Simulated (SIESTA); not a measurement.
# Variants of one calculation on a (001) slab of LaB6 (cut from a parent of space group no. 221; 14 atoms in the cell)

```yaml
crystal:
  lattice:
    - [4.10153, 0.00000, 0.00000]
    - [0.00000, 4.10153, 0.00000]
    - [0.00000, 0.00000, 21.05900]
  atoms:
    - { symbol: La, position: [0.00000, 0.00000, 0.43100] }
    - { symbol: La, position: [0.00000, 0.00000, 0.62819] }
    - { symbol: B, position: [0.80012, 0.50000, 0.33240] }
    - { symbol: B, position: [0.19988, 0.50000, 0.33240] }
    - { symbol: B, position: [0.50000, 0.80012, 0.33240] }
    - { symbol: B, position: [0.50000, 0.19988, 0.33240] }
    - { symbol: B, position: [0.50000, 0.50000, 0.39158] }
    - { symbol: B, position: [0.50000, 0.50000, 0.47041] }
    - { symbol: B, position: [0.80012, 0.50000, 0.52959] }
    - { symbol: B, position: [0.19988, 0.50000, 0.52959] }
    - { symbol: B, position: [0.50000, 0.80012, 0.52959] }
    - { symbol: B, position: [0.50000, 0.19988, 0.52959] }
    - { symbol: B, position: [0.50000, 0.50000, 0.58877] }
    - { symbol: B, position: [0.50000, 0.50000, 0.66760] }
```

Base run A: GGA PBE, numerical atomic orbitals DZP, PseudoDojo PBE standard norm-conserving potentials (rewritten from UPF to PSML) run with SIESTA, self-consistent single point.

Its settings: XC.functional = GGA; XC.authors = PBE; potentials = PseudoDojo PBE standard; PAO.BasisSize = DZP; PAO.EnergyShift = 0.01 Ry; MeshCutoff = 350 Ry; kgrid.MonkhorstPack = 8 8 1; OccupationFunction = FD; ElectronicTemperature = 50 meV; MaxSCFIterations = 150; SCF.Mixer.Method = Broyden; SCF.Mixer.Weight = 0.1; SCF.Mixer.History = 8; SCF.DM.Tolerance = 1.0E-04.

The starting cell comes from a database of computed structures (which also holds hypothetical and non-ambient phases and stackings), without a prior relaxation at this level. The slab is cut from that crystal, and its faces are unrelaxed. Its lattice was rescaled in the plane by a random factor within 2.5 % of one. Spin polarisation is off, though cut faces can carry moments; the slab shows no gap. The cut runs through the B6 octahedra: one face ends on a square of boron atoms without its outer apex, the other on single apex atoms left from a cut octahedron. No dipole correction was used. Values carry the incompleteness of an atom-centred basis. In the base run, forces exceed 1 eV/Å.

ΔF is the free energy per atom less that of run A. A dash stands where there is no value to compare (another energy zero or no entropy term, no result, no spin, no clean gap, or a mesh too coarse for one). Total energies depend on the potentials, the functional and any Hubbard or dispersion term, so they are compared only between runs that share all of them.

Run A gave: largest force (eV/Å) 1.492; k-points 37.

Runs:
- B: kgrid.MonkhorstPack: 8 8 1 → 16 16 1
- C: SCF.DM.Tolerance: 1.0E-04 → default; SCF.DM.Converge: default → false; SCF.H.Converge: default → false; SCF.FreeE.Converge: default → true; SCF.FreeE.Tolerance: default → 1.0E-08 eV
- D: MeshCutoff: 350 Ry → 140 Ry
- E: OccupationFunction: FD → MP; OccupationMPOrder: default → 1
- F: vacuum of 18 angstrom (first run: 14 Å)
- G: PAO.EnergyShift: 0.01 Ry → 0.05 Ry
- H: XC.functional: GGA → VDW; XC.authors: PBE → KBM [VDW KBM]
- I: MaxSCFIterations: 150 → 300; SCF.Mixer.History: 8 → 15
- J: Diag.Algorithm: default → MRRR

Question: What does run H change against A?

Answer: The largest force goes from 1.492 to 1.470 eV/Å.

Question: What does run G change against A?

Answer: The free energy goes up by 406 meV/atom and the largest force goes from 1.492 to 1.618 eV/Å.

```csv
run,ΔF (meV/atom),largest force (eV/Å),k-points
A,0.00,1.492,37
B,0.86,1.473,137
C,0.00,1.492,37
D,0.08,1.495,37
E,0.95,1.521,37
F,0.00,1.491,37
G,406.1,1.618,37
H,–,1.470,37
I,0.00,1.492,37
J,0.00,1.492,37
```
